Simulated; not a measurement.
Step by step: formation energy of BP (Pm-3n) from the elements

We look at the formation energy of BP (Pm-3n) from the elements. Reaction: B (R-3m) + P (black phosphorus) → BP (Pm-3n). The sign is products less reactants. The value is per atom of the solid.

BP (Pm-3n), 12 atoms in the cell; this is a structure built by hand that this text hasn't matched to a measured one. Conventional cell: a = 5.5498 Å, b = 5.5498 Å, c = 5.5498 Å, α = 90.00°, β = 90.00°, γ = 90.00°.

Method: PAW, neutral cells at 0 K with nuclei at rest, on structures from PBE+D3(BJ). The program runs with its default PAW set.

Total energies of the cells in eV, at zero smearing width. They compare only within one column; the weights balance every element.

```
cell                  atoms  weight   PBE+D3(BJ)
--------------------  -----  ------  -----------
BP (Pm-3n)               12      +2  -5474.24476
B (R-3m)                 12      −1  -1873.46252
P (black phosphorus)      4      −3  -3024.16021
```

PBE+D3(BJ): 2 × (-5474.24476) − (-1873.46252) − 3 × (-3024.16021) = -2.546 eV; dividing by 24 atoms gives -0.11 eV/atom.

What follows from the PBE+D3(BJ) value: A formula unit of BP has 2 atoms, so it forms with -0.1061 × 2 = -0.212 eV, or -20.5 kJ/mol at 96.485 kJ/mol per eV.
